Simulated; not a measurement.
An input (Kohn–Sham DFT with the PBEsol functional, run with PAW and 420 eV plane waves, spin-orbit coupling left out):

Input:
```yaml
crystal:
  lattice:
    - [3.425140827, 0, 0]
    - [0, 3.425140827, 0]
    - [0, 0, 3.5165920871]
  atoms:
    - { symbol: Y, position: [0, 0, 0] }
    - { symbol: Cu, position: [0.5, 0.5, 0.5] }
basis: { ecutwfc: 420, ecutrho_ratio: 4, xc_grid: 2, fft_grid_basis: typed }
kpoints: { mp_grid: { grid: [17, 17, 17] } }
hamiltonian:
  xc: pbesol
  dispersion: none
  pseudopotentials: { kind: paw }
scf: { occupations: { method: fermi_dirac, width: 0.1 }, convergence: { dr2_threshold: 0.0000000002 } }
relax: { f_tol: 0.005, max_steps: 50 }
output: { forces: true, stress: true }
checkpoint: { write: state.ck, write_every: 1000 }
```

### Question
Which symmetry and how many k-points will the program report, and about how many plane waves at Γ?

### Answer
Space group P4/mmm (ITA 123) with 16 operations, k-points 405 of 4913, and 783 plane waves at Γ.

### Question
And the final pressure?

### Answer
-1.94 GPa (compression positive).

The cells carry an imposed strain or load. No phonon test of stability was made. All final runs are without spin polarisation. The cell was made from YCu in the CsCl type structure (space group Pm-3m, No. 221) by this change: uniaxial strain ε_zz = +2.67 %.
